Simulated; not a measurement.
ZnSnP₂ (model structure, started from the chalcopyrite type, I-42d, No. 122, 8 atoms in the cell), treated with PBEsol (plane waves, PAW).

Numerical settings: plane-wave cutoff 520 eV, 8×8×8 k mesh, Fermi–Dirac smearing 0.01 eV, scalar-relativistic PAW data made under PBE.

Cell (relaxed at this level):

SnZnP₂ has the tetragonal space group I-42d (No. 122), the chalcopyrite structure, Pearson symbol tI16. Lattice parameters: a = 5.621 Å, b = 5.621 Å, c = 11.283 Å, α = 90.00°, β = 90.00°, γ = 90.00°. Zn on 4a has 4 P at 2.360 Å (tetrahedral). Sn on 4b sees 4 P at 2.519 Å (tetrahedral). P on 8d is surrounded by 2 Zn at 2.360 Å and 2 Sn at 2.519 Å (tetrahedral). (Neighbours: up to the widest gap in distance over summed covalent radii, below 1.35, at either atom; cation-cation and far metal-metal contacts left out.)
(The calculation used a cell of 8 atoms; values per cell refer to that cell.)

Q: What does this level give for the band gap?

A: 
* **band gap**: 0.79 eV

Note: the relaxation could raise the start's symmetry but not lower it, so the cell can be a saddle point.

Spin–orbit coupling is not included.

A model structure was made by putting elements into a prototype or built by hand; it is no filed structure, need not be a known phase, and can be a saddle point held by its symmetry.

The program is a code for electronic structure.
